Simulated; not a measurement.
Consider HfO2 in the fluorite structure (space group Fm-3m, No. 225; a = 5.098 Å). Axes: x, y, z lie along the cube axes.

Calculations: unnamed code, PBE, PAW, cutoff 420 eV, scalar-relativistic without spin-orbit coupling.

Strains are applied to the cell and any free atomic positions relax.

One change was made to it. Results:

The energy grows by 7.8 meV/atom; the pressure (mean of the normal stresses, compression positive) goes from zero to 5.20 GPa.

Question: Name the change that was made.
(A) uniaxial strain ε_zz = −3.00 %
(B) uniaxial strain ε_zz = −2.00 %
(C) uniaxial strain ε_zz = +1.50 %

Answer: B, uniaxial strain ε_zz = −2.00 %. For comparison, the energy relative to the base in the other runs: uniaxial strain ε_zz = +1.50 % gives +4.2 meV/atom; uniaxial strain ε_zz = −3.00 % gives +18 meV/atom.

Whether these cells are dynamically stable was not tested. This is not the structure that HfO2 has at room temperature and ambient pressure.
